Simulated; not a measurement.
Band offset of BaZrO3/SrHfO3 (001) on SrHfO3 by the potential line-up, from a (001) superlattice of 4 unit cells of BaZrO3 and 4 of SrHfO3 (both in the cubic perovskite type), in-plane lattice that of SrHfO3; the first cation plane of SrHfO3 is replaced by that of BaZrO3, so both interfaces are alike; the cell holds Ba5O24Zr4Hf4Sr3 (SrHfO3 held in this type, which need not be the stable form; untilted and non-polar, as the cell's symmetry holds it, where a distortion can lie lower). Offsets are the edge of SrHfO3 less that of BaZrO3.

Values marked by level come from PBE (plane waves to 420 eV, PAW); HSE06 (plane waves to 420 eV, PAW); HSE06 with spin-orbit coupling (plane waves to 420 eV, PAW). Geometries and values that name no level are of the first. Values not marked SOC have no spin–orbit coupling; PBE gaps are too small against experiment. Its k-point mesh 6×6×1, Fermi–Dirac width 0.01 eV. HSE06 ran on meshes of its own (5×5×5, 4×4×1); its edges and gaps are taken over the mesh and over extra points off it, mostly where PBE has its edges.

```json
[
 {"quantity (eV)": "valence edge over the bulk's mean potential (HSE06)", "BaZrO3": "3.701", "SrHfO3": "4.007"},
 {"quantity (eV)": "conduction edge over the same (HSE06)", "BaZrO3": "8.351", "SrHfO3": "9.317"}
]
```

In the superlattice the mean electrostatic potential energy in SrHfO3 lies -0.209 eV against that in BaZrO3 (PBE).

Work out the offsets and the type of alignment.

Valence: 4.007 − (3.701) + (-0.209) = +0.097 eV. Conduction: 9.317 − (8.351) + (-0.209) = +0.757 eV. The junction is type II (staggered).
